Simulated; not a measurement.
## A computed series for LiF: element substitutions

The parent structure is LiF in the rock salt structure (space group Fm-3m, No. 225).

```
LiF
1.0
    0.00000     2.03409     2.03409
    2.03409     0.00000     2.03409
    2.03409     2.03409     0.00000
Li F
1 1
Direct
  0.00000   0.00000   0.00000
  0.50000   0.50000   0.50000
```

Each row replaces one element on all its sites; cell and atoms are relaxed.

Method: PBE, spin-orbit coupling left out.

Only one of these has no band gap. Which?
(A) Li → Be
(B) Li → Na
(C) Li → H

A, Li → Be. Computed: Li → Na: 6.09 eV; Li → Be: zero; Li → H: 2.80 eV

No phonon test of stability was made. As relaxed here, BeF and HF are hypothetical phases, not in the database extracts checked. All final runs are without spin polarisation. An odd electron count without spin: BeF.
